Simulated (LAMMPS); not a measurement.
Mo (bcc) at 2170 K and zero pressure, started from the crystal, with several potentials, in cells of their own sizes.

The levels:
- MEAM MoCoNiVFeAlCr_2nn.meam: classical MD, pair style meam, file MoCoNiVFeAlCr_2nn.meam (LAMMPS); Wang, J., Kwon, H., Kim, H.S. et al. A neural network model for high entropy alloy design. npj Comput Mater 9, 60 (2023).
- MEAM library.meam-Mo: classical MD, pair style meam, file library.meam (library.meam-Mo) (LAMMPS); Baskes, Phys Rev B, 46, 2727-2742 (1992)
- SNAP Mo_Chen_PRM2017.snap: MD with a machine-learned potential, pair style snap, file Mo_Chen_PRM2017.snap (LAMMPS)
- SNAP Mo_Zuo_JPCA2020.quadratic.snap: MD with a machine-learned potential, pair style snap, file Mo_Zuo_JPCA2020.quadratic.snap (LAMMPS); Y. Zuo, C. Chen, X, Li, Z. Deng, Y. Chen, J. Behler, G. Csányi, A. V. Shapeev, A. P. Thompson, M. A. Wood, S. P. Ong, "Performance and Cost Assessment of Machine Learning Interatomic Potentials" J. Phys. Chem. A 124, 4, 731-745 (2020)
- SNAP Mo_Zuo_JPCA2020.snap: MD with a machine-learned potential, pair style snap, file Mo_Zuo_JPCA2020.snap (LAMMPS); Y. Zuo, C. Chen, X, Li, Z. Deng, Y. Chen, J. Behler, G. Csányi, A. V. Shapeev, A. P. Thompson, M. A. Wood, S. P. Ong, "Performance and Cost Assessment of Machine Learning Interatomic Potentials" J. Phys. Chem. A 124, 4, 731-745 (2020)

```json
[
 {"potential": "MEAM MoCoNiVFeAlCr_2nn.meam", "state": "crystal; no diffusion seen in 30 ps", "volume": "16.3788 ± 0.0007 Å³/atom", "first peak of g(r)": "2.75 Å, height 3.6", "coordination number": "14.0 (counted to 3.86 Å)", "mean phonon frequency": "6.1 THz", "rough cost (ms per atom and simulated ps)": "10 to 30"},
 {"potential": "MEAM library.meam-Mo", "state": "crystal; no diffusion seen in 30 ps", "volume": "16.598 ± 0.005 Å³/atom", "first peak of g(r)": "2.74 Å, height 2.9", "coordination number": "14.0 (counted to 3.86 Å)", "mean phonon frequency": "5.7 THz", "rough cost (ms per atom and simulated ps)": "3 to 10"},
 {"potential": "SNAP Mo_Chen_PRM2017.snap", "state": "crystal; no diffusion seen in 9.0 ps", "volume": "16.682 ± 0.006 Å³/atom", "first peak of g(r)": "2.77 Å, height 3.2", "coordination number": "14.0 (counted to 3.86 Å)", "mean phonon frequency": "-", "rough cost (ms per atom and simulated ps)": "30 to 100"},
 {"potential": "SNAP Mo_Zuo_JPCA2020.quadratic.snap", "state": "crystal; no diffusion seen in 9.0 ps", "volume": "16.895 ± 0.008 Å³/atom", "first peak of g(r)": "2.80 Å, height 3.0", "coordination number": "14.0 (counted to 3.90 Å)", "mean phonon frequency": "4.8 THz", "rough cost (ms per atom and simulated ps)": "100 to 300"},
 {"potential": "SNAP Mo_Zuo_JPCA2020.snap", "state": "crystal; no diffusion seen in 9.0 ps", "volume": "16.425 ± 0.002 Å³/atom", "first peak of g(r)": "2.75 Å, height 3.2", "coordination number": "14.0 (counted to 3.82 Å)", "mean phonon frequency": "-", "rough cost (ms per atom and simulated ps)": "30 to 100"}
]
```

Costs are rough: whole-run CPU time with set-up and analysis, from shared machines, in bands a factor of about three wide.

Caution: a run this short can hold a crystal over, or a liquid under, the potential's own melting point, which these runs don't give.

Caution: the potential MEAM library.meam-Mo is a first-neighbour MEAM set with a 4 Å cutoff, used here without a parameter file and away from the static properties it was fitted to.

States go by the mean squared displacement: a species diffuses where it passes 1.5 Å², still rises and gives D over 1e-6 cm²/s; a crystal has left its structure where atoms lie 0.35 Å off their sites on average or a cubic box changes its shape by 3 %, or the axial ratios of another lie 8 % off the starting cell's, which the potential's own relaxation can also do.

Errors shown are sampling errors alone.
